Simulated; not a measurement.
Consider this model of amorphous Al$_{32}$O$_{24}$N$_{16}$. The frame is taken from the quench, at a set temperature of 300 K (mean kinetic temperature of the stretch 312 K), run with the CHGNet potential and a short-range wall. O and N atoms were pushed apart under 1.9 Å during the dynamics, to hinder bonds among them. The volume is set by the preparation, not predicted. It is a model cell: composition and starting density were chosen by hand, and all elements were melted together. The stretch lasted under a few ps.

```
CELL_PARAMETERS angstrom
      9.20092     0.00000     0.00000
      0.00000     9.20092     0.00000
      0.00000     0.00000     9.20092
ATOMIC_POSITIONS crystal
  Al 0.06220 0.19863 0.61314
  Al 0.90796 0.39357 0.80260
  Al 0.14387 0.59866 0.65423
  Al 0.42512 0.16558 0.58946
  Al 0.85071 0.48208 0.53361
  Al 0.75309 0.75431 0.09875
  Al 0.86323 0.01505 0.27400
  Al 0.13729 0.91904 0.64389
  Al 0.21542 0.58307 0.14405
  Al 0.29800 0.03656 0.87407
  Al 0.03849 0.26579 0.27299
  Al 0.01594 0.73094 0.35191
  Al 0.47424 0.83593 0.60931
  Al 0.14734 0.33875 0.95413
  Al 0.69144 0.69066 0.37949
  Al 0.30111 0.38633 0.40806
  Al 0.61843 0.96257 0.90216
  Al 0.09767 0.76451 0.93512
  Al 0.54138 0.50153 0.16404
  Al 0.94337 0.04416 0.91802
  Al 0.48687 0.32670 0.89290
  Al 0.55652 0.96401 0.30152
  Al 0.65261 0.30052 0.36939
  Al 0.76470 0.98943 0.59042
  Al 0.82888 0.75568 0.75187
  Al 0.33369 0.70163 0.39395
  Al 0.40660 0.21336 0.18739
  Al 0.72946 0.23914 0.05592
  Al 0.50720 0.49948 0.60517
  Al 0.19230 0.94257 0.17848
  Al 0.47631 0.69466 0.88814
  Al 0.88812 0.49443 0.13394
  O  0.99062 0.02618 0.56692
  O  0.27878 0.79851 0.56973
  O  0.07110 0.07125 0.26992
  O  0.00529 0.58825 0.47815
  O  0.47793 0.32802 0.69607
  O  0.84890 0.09481 0.08229
  O  0.86799 0.34648 0.29468
  O  0.11647 0.45923 0.79685
  O  0.75633 0.78791 0.56748
  O  0.51030 0.50088 0.95960
  O  0.55312 0.01420 0.60386
  O  0.94998 0.67927 0.03516
  O  0.68223 0.74096 0.90673
  O  0.37558 0.02263 0.21256
  O  0.29862 0.53889 0.54300
  O  0.62519 0.91865 0.11643
  O  0.00329 0.21543 0.86405
  O  0.26694 0.66515 0.97042
  O  0.61437 0.17415 0.91802
  O  0.50521 0.66296 0.69421
  O  0.82416 0.39222 0.98275
  O  0.84284 0.55528 0.72240
  O  0.12909 0.29786 0.44117
  O  0.90774 0.31337 0.62320
  N  0.71604 0.08266 0.38538
  N  0.44269 0.24612 0.40844
  N  0.58571 0.30166 0.17231
  N  0.12880 0.95738 0.97550
  N  0.04451 0.76262 0.74185
  N  0.43823 0.89625 0.84372
  N  0.51206 0.79216 0.40153
  N  0.65371 0.47829 0.47241
  N  0.80054 0.95673 0.79319
  N  0.71455 0.59533 0.20320
  N  0.85814 0.81822 0.28109
  N  0.19218 0.76051 0.26288
  N  0.36624 0.51545 0.26083
  N  0.32003 0.23634 0.99577
  N  0.24931 0.09499 0.67668
  N  0.09011 0.41461 0.13467
```

Calculation: PBE, scalar-relativistic without spin-orbit coupling (plane waves to 420 eV, PAW). Sampling: the zone centre alone; Fermi-Dirac width 0.02 eV; no spin polarisation.

What static pressure (without the ions' kinetic part) does the frame have on this sampling and cutoff?

-1.24 GPa

Give the forces on the atoms.


| atom | Fx | Fy | Fz |
|---|---|---|---|
| Al1 | 1.53 | -0.20 | -0.43 |
| Al2 | 0.53 | 0.21 | 0.69 |
| Al3 | -1.27 | 0.69 | 0.64 |
| Al4 | 0.04 | -1.17 | 0.54 |
| Al5 | -0.67 | -0.66 | 1.00 |
| Al6 | 0.93 | 1.77 | -0.97 |
| Al7 | 0.83 | 0.09 | -1.04 |
| Al8 | 0.22 | -0.17 | -0.26 |
| Al9 | 0.69 | -0.34 | -0.15 |
| Al10 | -0.32 | 0.85 | 0.74 |
| Al11 | 0.76 | 0.44 | 0.10 |
| Al12 | -0.63 | 0.61 | -0.44 |
| Al13 | 0.18 | 0.78 | 0.80 |
| Al14 | 0.66 | -0.99 | -0.32 |
| Al15 | -0.01 | 0.86 | 1.59 |
| Al16 | -0.22 | 0.51 | -0.16 |
| Al17 | 0.69 | 0.28 | 0.73 |
| Al18 | 0.13 | -0.79 | -0.72 |
| Al19 | 0.47 | -1.31 | -0.86 |
| Al20 | -0.10 | -0.76 | 0.14 |
| Al21 | -0.85 | -2.28 | 0.59 |
| Al22 | -0.17 | 0.01 | -0.82 |
| Al23 | 0.14 | -1.87 | -0.92 |
| Al24 | -0.22 | 0.20 | -1.21 |
| Al25 | -0.06 | -1.17 | -0.04 |
| Al26 | 0.83 | -0.49 | -0.32 |
| Al27 | 0.37 | -0.26 | -0.30 |
| Al28 | -0.38 | 0.06 | -0.10 |
| Al29 | 0.07 | -0.80 | -0.24 |
| Al30 | 0.48 | 1.85 | -0.43 |
| Al31 | 0.05 | 0.18 | -0.14 |
| Al32 | 0.09 | 0.09 | -0.01 |
| O33 | -0.84 | -0.70 | -0.23 |
| O34 | -1.08 | 0.68 | -0.68 |
| O35 | -1.23 | 0.17 | -0.43 |
| O36 | 0.81 | 0.17 | 0.13 |
| O37 | -0.12 | 0.61 | 0.69 |
| O38 | 0.84 | -0.41 | 1.00 |
| O39 | -1.27 | 0.40 | 0.07 |
| O40 | -0.34 | -0.50 | -0.23 |
| O41 | 0.01 | -0.01 | -0.40 |
| O42 | -0.27 | 1.83 | 0.38 |
| O43 | -0.12 | 0.84 | 0.24 |
| O44 | -0.06 | -0.50 | 0.33 |
| O45 | -0.31 | -0.21 | 1.05 |
| O46 | -0.33 | -0.35 | 0.36 |
| O47 | 0.88 | -1.38 | -0.57 |
| O48 | 0.58 | -0.78 | -0.39 |
| O49 | 1.12 | 1.52 | -0.74 |
| O50 | -0.01 | -0.30 | 0.64 |
| O51 | -0.37 | -0.22 | -1.08 |
| O52 | -0.20 | -0.63 | 0.85 |
| O53 | -0.21 | 0.01 | -0.70 |
| O54 | -0.65 | -0.18 | -0.43 |
| O55 | 0.80 | 0.19 | 0.53 |
| O56 | -0.62 | 0.26 | -0.38 |
| N57 | -0.20 | 0.67 | 0.77 |
| N58 | -1.02 | 0.32 | 0.15 |
| N59 | 0.29 | 0.52 | 0.59 |
| N60 | -0.03 | 0.12 | 0.88 |
| N61 | 1.03 | -0.05 | -0.71 |
| N62 | -0.07 | -0.42 | 0.19 |
| N63 | 0.16 | -0.30 | 0.02 |
| N64 | 1.25 | 0.80 | 0.25 |
| N65 | 0.48 | 1.69 | 0.98 |
| N66 | -0.82 | -1.14 | -0.68 |
| N67 | -0.21 | -0.19 | 0.45 |
| N68 | -1.16 | -0.74 | 0.26 |
| N69 | -0.65 | 0.78 | 0.36 |
| N70 | 0.09 | -0.10 | -1.41 |
| N71 | -0.82 | 0.56 | 0.30 |
| N72 | -0.09 | 0.76 | -0.11 |
(forces in eV/Å)
